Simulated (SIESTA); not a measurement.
A user runs SIESTA on CsSO3 (R3m, 5 atoms in the cell) and asks whether the run is sound. The aim is a self-consistent single point with DFT, LDA PW92, numerical atomic orbitals DZP, PseudoDojo LDA standard norm-conserving potentials (rewritten from UPF to PSML).

Cell that was meant: a = 5.0383 Å, b = 5.0383 Å, c = 5.0383 Å, α = 77.33°, β = 77.33°, γ = 77.33°.

Part of the input:

```
XC.functional                LDA
XC.authors                   PW92
PAO.BasisSize                DZP
PAO.EnergyShift              0.2 Ry
MeshCutoff                   400 Ry
%block kgrid.MonkhorstPack
    7   0   0  0.0
```

Output (repeated stretches shortened):

```
reinit: Reading from file input.fdf

reinit: System Name: CsSO3
reinit: System Label: CsSO3

   [... lines left out ...]

outcell: Cell vector modules (Ang)   :    5.038275    5.038275    5.038275
outcell: Cell angles (23,13,12) (deg):     77.3292     77.3292     77.3292
outcell: Cell volume (Ang**3)        :    119.7533
new_DM -- step:     1
Initializing Density Matrix...

Attempting to read DM from file... Failed...
DM filled with atomic data:

InitMesh: MESH = 60 x 60 x 60 = 216000
InitMesh: Mesh cutoff (required, used) =   400.000   425.542 Ry

stepf: Methfessel-Paxton step function
       Using Hermite-Gauss polynomials of order  0
        iscf     Eharris(eV)        E_KS(eV)     FreeEng(eV)     dDmax    Ef(eV) dHmax(eV)
   scf:    1    -2244.018811    -2207.732437    -2207.732778  0.955424  6.964290 10.336159
   scf:    2    -2216.559390    -2212.686613    -2212.688911  0.328948  5.344042  7.004376
   scf:    3    -2216.058524    -2214.578151    -2214.580272  0.165331  4.088194  2.730875
   scf:    4    -2214.928059    -2214.782705    -2214.785024  0.053969  3.680239  0.308010
   scf:    5    -2214.788940    -2214.787571    -2214.789913  0.013662  3.689039  0.122079
   [... 4 lines left out ...]
   scf:   10    -2214.788635    -2214.788632    -2214.790920  0.000083  3.671346  0.003624
   scf:   11    -2214.788635    -2214.788633    -2214.790920  0.000123  3.670890  0.000400
   scf:   12    -2214.788633    -2214.788633    -2214.790920  0.000016  3.670865  0.000043
   scf:   13    -2214.788633    -2214.788633    -2214.790920  0.000001  3.670850  0.000022
SCF Convergence by DM+H criterion
max |DM_out - DM_in|         :     0.0000009968
max |H_out - H_in|      (eV) :     0.0000215702
SCF cycle converged after 13 iterations

Using DM_out to compute the final energy and forces

siesta: E_KS(eV) =            -2214.7886

siesta: E_KS - E_eggbox =     -2214.7886

siesta: Atomic forces (eV/Ang):
     1    0.000000    0.000001   -1.166966
     2   -0.000000   -0.000018   -7.692068
     3   -0.000000   -8.537808    2.918128
     4    7.393974    4.268912    2.918132
     5   -7.393974    4.268912    2.918132
   Tot    0.000000    0.000000   -0.104641
   Max    8.537808
   Res    4.507470    sqrt( Sum f_i^2 / 3N )
   Max    8.537808    constrained

   [... lines left out ...]
siesta: FreeEng =     -2214.790920
   [... lines left out ...]
siesta:     0.000000    0.405183    0.000000
siesta:     0.000000    0.000000    0.157290

siesta: Cell volume =        119.753263 Ang**3

siesta: Pressure (static):
siesta:                Solid            Molecule  Units
siesta:          -0.00351304         -0.00208419  Ry/Bohr**3
siesta:          -0.32255218         -0.19136165  eV/Ang**3
siesta:        -516.78556752       -306.59516350  kBar
```

Question: Is this run sound? If not, what is wrong?

Answer: The run is not sound. The fault is an energy shift that confines the orbitals too tightly. A large shift gives short orbitals and a poorer basis. To fix it, use a small shift. The run converged in 13 iterations without an error; against the sound input the free energy goes up by 13.7 eV/atom, the pressure goes from -3.13 to -51.68 GPa and the largest force goes from 0.226 to 9.023 eV/Å.

An input that runs soundly differs in these lines (not the only fix; some lines may just follow from the change or write a value another way):
```diff
-PAO.EnergyShift              0.2 Ry
+PAO.EnergyShift              0.01 Ry
```

With that input, the run converged in 11 iterations: free energy E − TS -2283.1478 eV; Fermi level (on the code's own zero) -5.26 eV; pressure -3.13 GPa; largest force (vector length) 0.226 eV/Å (DFT, LDA PW92, numerical atomic orbitals DZP, PseudoDojo LDA standard norm-conserving potentials (rewritten from UPF to PSML)).

On the sound input: the starting cell comes from a database of computed structures (which also holds hypothetical and non-ambient phases and stackings), without a prior relaxation at this level. The run is without spin polarisation, though the cell holds an odd number of electrons (33), so a magnetic state may lie lower and was not tried. Values carry the incompleteness of an atom-centred basis. With a pressure of about -3 GPa the cell is away from its equilibrium volume at this level.
